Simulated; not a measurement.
# Computed paths: interstitial Li in orthorhombic SrSnO3, charge state +1

System: interstitial Li in orthorhombic SrSnO3 (charge state +1). Calculation: PBE, PAW (plane waves to 420 eV).

Cell of 80 host sites held at the relaxed PBE lattice; one k-point at (0.250, 0.250, 0.250); Fermi-Dirac width 0.01 eV, spin-restricted; finite-size errors left in. No zero-point or tunnelling terms. The charge state is imposed; whether it is stable for some Fermi level was not computed. Sites that were not tried may lie lower.

Barriers: single points on a 2×2×2 k-point mesh shifted by half a step at the bands' geometries.

```
Route                         Start site over the lowest site run (eV)  Hop (Å)  Forward barrier (eV)  Backward barrier (eV)            Neighbours at the start             Neighbours at the saddle                         Saddle order  Forward, on the band's own sampling (eV)
----------------------------  ----------------------------------------  -------  --------------------  ---------------------  ---------------------------------  -----------------------------------  -----------------------------------  ----------------------------------------
a direct jump of one Li atom                                      0.00     1.28                  0.13                   0.13  O at 1.82, O at 1.83, O at 1.84 Å  O at 1.80, O at 1.83, 2 O at 2.20 Å  inconclusive, on a symmetry element                                      0.13
```

Paths come from CI-NEB runs. The hop in the table links two equivalent sites, and each site has only one such hop, so by itself it moves Li back and forth within a pair. Its barrier is not that of long-range diffusion, which needs other hops too. A band can be held on a symmetry element, so unchecked saddle points there may be too high. A further band (a direct jump of one Li atom, 1.66 Å) gave 0.28 eV forward on its own sampling, 0.28 eV above the lowest site run, but it passes through another well, so it is not taken as a result.

The whole set of runs took about 2.4 core-hours (a rough figure).
